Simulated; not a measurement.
**HgS: response to strain**

Take HgS in the zinc blende structure (space group F-43m, No. 216; a = 5.992 Å) as the base. Axes: x, y, z lie along the cube axes.

Strains are applied to the cell and any free atomic positions relax; under biaxial strain the out-of-plane vector relaxes too.

Level of theory: Kohn–Sham DFT with the PBE functional, run with PAW and 420 eV plane waves, no spin-orbit coupling.

Candidates:
(a) isotropic strain +4.39 %
(b) biaxial strain −4.38 %, plane normal [110], relaxed out of plane
(c) biaxial strain −3.57 %, plane normal [110], relaxed out of plane
(d) biaxial strain −3.86 %, plane normal [111], relaxed out of plane
(e) uniaxial strain ε_yy = +1.66 %

Notes on the quantities. energy relative to the base: free energy F.

Task: Order them by energy relative to the base, lowest first.

Result: (e) uniaxial strain ε_yy = +1.66 % (+1.4 meV/atom), (c) biaxial strain −3.57 %, plane normal [110], relaxed out of plane (+17 meV/atom), (d) biaxial strain −3.86 %, plane normal [111], relaxed out of plane (+22 meV/atom), (b) biaxial strain −4.38 %, plane normal [110], relaxed out of plane (+25 meV/atom), (a) isotropic strain +4.39 % (+62 meV/atom)

The mesh was chosen for an insulator and is coarse for the gapless case. Stability against distortions was not tested. All final runs are without spin polarisation.
